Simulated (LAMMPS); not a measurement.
An MD run on a symmetric tilt boundary about [001] in Cu (fcc), boundary plane (310).

Model: classical MD, pair style eam/alloy, file Cu_mishin1.eam.alloy, run in LAMMPS.

Σ5, energy 0.90 J/m² at 0 K; heated in steps, 60 ps sampled at each, free outer surfaces; steps at which the grains lost their order are left out.

```csv
T (K),disordered width (Å),disordered share in the grains
679,1.5,0.00
951,3.0,0.00
1086,4.1,0.00
1222,___,0.00
1317,___,0.06
```

Question: Some entries are withheld; supply them.

Answer: 
- 1317, disordered width (Å): 12.7
- 1222, disordered width (Å): 5.5
